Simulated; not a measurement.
The reference is PbTiO₃ in the cubic perovskite structure (space group Pm-3m, No. 221; a = 3.967 Å).

Calculations: DFT with PBE, PAW potentials and a 420 eV plane-wave cutoff, scalar-relativistic without spin-orbit coupling, earlier PAW set.

One change was made to it. Results:

```tsv
quantity	base	after
width of the top valence band	1.20 eV	1.25 eV
density	8.06 g/cm³	8.20 g/cm³
shortest interatomic distance	198.3 pm	197.2 pm
```

**Question.** What was done to the base?
(A) pressure 100 GPa
(B) pressure 15 GPa
(C) pressure 3 GPa
(D) pressure 50 GPa
(E) pressure −2 GPa

**Answer.** C, pressure 3 GPa. For comparison, the width of the top valence band in the other runs: pressure 15 GPa gives 1.44 eV; pressure −2 GPa gives 1.16 eV; pressure 50 GPa gives 1.87 eV; pressure 100 GPa gives 2.48 eV.

Spin-orbit coupling, missing from the scalar runs, can matter with Pb. The levels and masses belong to the bands next to the band gap. Load acts through the strain it causes; cell and atoms are relaxed under it. No phonon test of stability was made. No other phases were tried under pressure. All final runs are without spin polarisation. Many cubic perovskites are stable only at high temperature; tilts and polar distortions were not tested. This is not the structure that PbTiO3 has at room temperature and ambient pressure.
